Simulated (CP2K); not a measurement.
Troubleshooting CP2K: a failed run on Os (P6_3/mmc, 2 atoms in the cell). The aim is a self-consistent single point with DFT PBE, GPW, DZVP-MOLOPT-SR-GTH basis, GTH-PBE potentials (GTH_POTENTIALS).

Input:

```
&GLOBAL
  PROJECT run
  RUN_TYPE ENERGY_FORCE
  PRINT_LEVEL LOW
&END GLOBAL
&FORCE_EVAL
  METHOD Quickstep
  STRESS_TENSOR ANALYTICAL
  &DFT
    BASIS_SET_FILE_NAME BASIS_MOLOPT
    POTENTIAL_FILE_NAME GTH_POTENTIALS
    &QS
      METHOD GPW
      EPS_DEFAULT 1E-10
    &END QS
    &MGRID
      CUTOFF 500
      REL_CUTOFF 40
      NGRIDS 5
    &END MGRID
    &SCF
      SCF_GUESS ATOMIC
      EPS_SCF 1E-7
      MAX_SCF 100
      ADDED_MOS 0
      &DIAGONALIZATION
        ALGORITHM STANDARD
      &END DIAGONALIZATION
      &MIXING
        METHOD BROYDEN_MIXING
        ALPHA 0.2
        NBUFFER 8
      &END MIXING
      &SMEAR ON
        METHOD FERMI_DIRAC
        ELECTRONIC_TEMPERATURE [K] 1160.45
      &END SMEAR
    &END SCF
    &KPOINTS
      SCHEME MONKHORST-PACK 10 10 6
      GAMMA_CENTERED T
    &END KPOINTS
    &XC
      &XC_FUNCTIONAL PBE
      &END XC_FUNCTIONAL
    &END XC
    &PRINT
      &MO
        EIGENVALUES T
        OCCUPATION_NUMBERS T
        NDIGITS 8
        FILENAME mo
        &EACH
          QS_SCF 0
        &END EACH
        ADD_LAST NUMERIC
      &END MO
      &MULLIKEN OFF
      &END MULLIKEN
    &END PRINT
  &END DFT
  &SUBSYS
    &CELL
      A 2.71839400 0.00000000 0.00000000
      B -1.35919700 2.35419800 0.00000000
      C 0.00000000 0.00000000 4.28261400
      PERIODIC XYZ
    &END CELL
    &COORD
      Os      -0.00000136     1.56946612     1.07065350
      Os       1.35919836     0.78473188     3.21196050
    &END COORD
    &KIND Os
      BASIS_SET DZVP-MOLOPT-SR-GTH
      POTENTIAL GTH-PBE-q16
    &END KIND
  &END SUBSYS
  &PRINT
    &FORCES ON
    &END FORCES
    &STRESS_TENSOR ON
    &END STRESS_TENSOR
  &END PRINT
&END FORCE_EVAL
```

Output, abridged:

```
 GLOBAL| Method name                                                        CP2K
 GLOBAL| Project name                                                        run
 GLOBAL| Run type                                                   ENERGY_FORCE

 *******************************************************************************
 *   ___                                                                       *
 *  /   \                                                                      *
 * [ABORT]                                                                     *
 *  \___/             Extra MOs (ADDED_MOS) are required for smearing          *
 *    |                                                                        *
 *  O/|                                                                        *
 * /| |                                                                        *
 * / \                                                   qs_environment.F:2248 *
 *******************************************************************************

 ===== Routine Calling Stack =====

            2 qs_init_subsys
            1 CP2K
Abort(1) on node 0 (rank 0 in comm 0): application called MPI_Abort(MPI_COMM_WORLD, 1) - process 0
```

Question: From the messages shown, name the fault and mend the input.

Answer: The fault is too few bands; here the program stops on it instead of giving results. To fix it, ask for extra orbitals with ADDED_MOS, which smearing needs to hold partly filled states. The program stopped before any SCF iteration.

An input that runs soundly differs in these lines (not the only fix; some lines may just follow from the change or write a value another way):
```diff
-      ADDED_MOS 0
+      ADDED_MOS 6
```

With that input, the run converged in 13 iterations: free energy E − TS -4996.9122 eV; Fermi level (on the code's own zero) 19.03 eV; pressure 13.98 GPa (DFT PBE, GPW, DZVP-MOLOPT-SR-GTH basis, GTH-PBE potentials (GTH_POTENTIALS)).

On the sound input: the starting cell comes from a database of computed structures (which also holds hypothetical and non-ambient phases and stackings), without a prior relaxation at this level. Its lattice was rescaled by a random factor within 2.5 % of one. Spin polarisation is off. Values carry the incompleteness of an atom-centred basis. With a pressure of about 14 GPa the cell is away from its equilibrium volume at this level.
